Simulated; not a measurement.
A free linear chain of Y atoms, stretched and compressed along its axis from its relaxed period of 6.027 Å (two evenly spaced atoms), atoms relaxed at each length.

Method: PBE (plane waves to 420 eV, PAW). Mesh 1×1×50. Collinear spin, started with parallel moments. The chain stays ferromagnetic at 0 % and when stretched (0.74 to 0.81 μB a period), but both compressed chains lose their moments, so the curve joins two magnetic states. It repeats along c; a and b span vacuum. A hypothetical model. Symmetry and one short period hold its shape; lower forms weren't sought. Pairing along the axis, which can open a gap, is among the distortions not tried. Fermi–Dirac width 0.02 eV. Buckling under compression is shut out by symmetry and the short period. Energies are free energies at a Fermi–Dirac width of 0.02 eV, from the unstrained cell.

```
strain (%)  energy (meV a period)  axial force (nN)
----------  ---------------------  ----------------
-3.0                           +9             -0.22
-1.5                           +1             -0.06
0.0                             0              0.00
+1.5                           +5             +0.16
+3.0                          +18             +0.31
```
